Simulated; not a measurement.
Zr on the Cu site in fcc Cu

Method: PBE, PAW (plane waves to 420 eV). Cell and caveats: 32-site cell; 6×6×6 shifted k-points; start: the Cu site; no Hubbard U; finite-size errors of tenths of an eV; the relaxation kept the symmetry of the starting site.

Neighbours after relaxation, in Å: of the Zr atom: Cu 2.64, Cu 2.64, Cu 2.64, Cu 2.64, Cu 2.64, Cu 2.64, Cu 2.64, Cu 2.64 (the shell may go on).

Formation energies E_f are those of the neutral cell. Chemical conditions: impurity bounded by its compound with the host (Δμ(Cu) = 0.00 eV, Δμ(Zr) = -0.22 eV, bounded by Zr2Cu (I4/mmm); only phases computed here count; Cu-rich compounds such as Cu5Zr, which border fcc Cu in the real phase diagram, were left out and would lower Δμ(Zr) and raise E_f). Reference phases: Cu: fcc Cu, Zr: hcp Zr.

```csv
charge,moment (μB),point group,largest move off a lattice site (Å),"E_f, impurity bounded by its compound with the host (eV)"
0,not spin-polarised,Oh,0.08,0.66
```

Point groups are those of the whole cell at tolerances of 0.03 and 0.1 Å ("near" where only the looser one holds); none is given for unsettled states.

All states together cost roughly 7 core-minutes.
